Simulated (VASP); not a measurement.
# LiF: band gap against strain

LiF (rock salt, Fm-3m, 8.338 Å³/atom and stress up to 0.15 GPa in the relaxed cell, cube axes along x, y and z) under a strain ε along a cube axis (axis z), the other axes held. PBE in VASP (plane waves, PAW), 600 eV, 14×14×14 Γ-centred mesh, Gaussian smearing 0.05 eV; ions are relaxed, or left where forces stay under 0.02 eV/Å, within the symmetry of each cell. Gaps are the smallest on the run's k-mesh, which can miss an edge that lies off it, without spin-orbit coupling; in all rows the valence edge lies at Γ and the conduction edge at Γ.

Here s stands for strain and Eg for gap.

```csv
strain (%),gap (eV)
0.00,8.909
0.50,8.858
1.00,8.808
1.50,8.759
3.00,?
```

The 4 complete rows are fitted with a straight line, Eg against s. Means: s 0.75000, Eg 8.8335. About the means, the sum of products is -0.12500 and the sum of squares of s is 1.2500; the slope is their ratio. Least squares gives Eg = 8.9085 - 0.10000·s. Residuals (row less fit): 0.0005, -0.0005, -0.0005, 0.0005; standard error 0.0007 (degrees of freedom: 2). Over these rows the gap moves by -10.00 ± 0.06 eV per unit strain.

Task: Estimate the missing Eg (s = 3.00); what did the run itself give?

Result: Eg = 8.9085 - 0.10000 × 3.0 = 8.6085 eV. The calculation gives 8.615 eV, 0.0065 eV above the prediction (2.2 % of the range of Eg in the table once this row is filled in). The row lies outside the fitted rows, so this is an extrapolation. From the scatter of the fitted rows alone, a prediction at this place has a standard error of 0.0016 eV, so the miss is 4.1 times that.

A polynomial of degree 2 through the 6 other runs of the series gives 8.615 there, so most of the miss is curvature that the fit leaves out. Rows are the converged runs of the series near zero and its far end, less any whose ions stayed unrelaxed beside relaxed ones; series whose fitted rows scatter by over a few per cent of the range, as at a crossing or softening among them, aren't shown in this form. Most that stay on the fit to the last digits aren't either.
